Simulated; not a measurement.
Base system: YN in the rock salt structure (space group Fm-3m, No. 225; a = 4.9058 Å). Axes: x, y, z lie along the cube axes.

Structures relaxed with PBE (plane waves to 420 eV, PAW, no SOC).

Base:

Simulated powder pattern, Cu Kα1, λ = 1.54056 Å (kinematic, ideal powder, no thermal factors, no anomalous dispersion; the 14 strongest lines at most, above 2 %, up to 2θ = 90°):

```tsv
2θ (°)	I/Imax (%)	hkl
31.56	100	(111)
36.60	93	(200)
52.73	61	(220)
62.77	45	(311)
65.90	20	(222)
77.81	9.3	(400)
86.38	20	(331)
89.20	27	(420)
```

Perturbation: compressive biaxial strain of 3.07 % in the plane normal to [001], as in epitaxy on a mismatched substrate; the out-of-plane cell vector and the atoms relax.

**Question.** Predict the new powder pattern.

**Answer.** 
Simulated powder pattern, Cu Kα1, λ = 1.54056 Å (kinematic, ideal powder, no thermal factors, no anomalous dispersion; the 14 strongest lines at most, above 2 %, up to 2θ = 90°):

```tsv
2θ (°)	I/Imax (%)	hkl
32.07	100	(111)
35.97	34	(002)
37.81	59	(200)
53.17	42	(202)
54.54	19	(220)
62.22	16	(113)
64.69	28	(311)
67.07	20	(222)
76.27	3.4	(004)
80.77	5.9	(400)
87.35	13	(313)
88.42	9.7	(204)
89.56	6.4	(331)
```

The indices refer to the base's conventional cell; one index is shown for lines that coincide. The space group is now I4/mmm (No. 139).

No phonon test of stability was made. All final runs are without spin polarisation.

The program is an electronic-structure code.
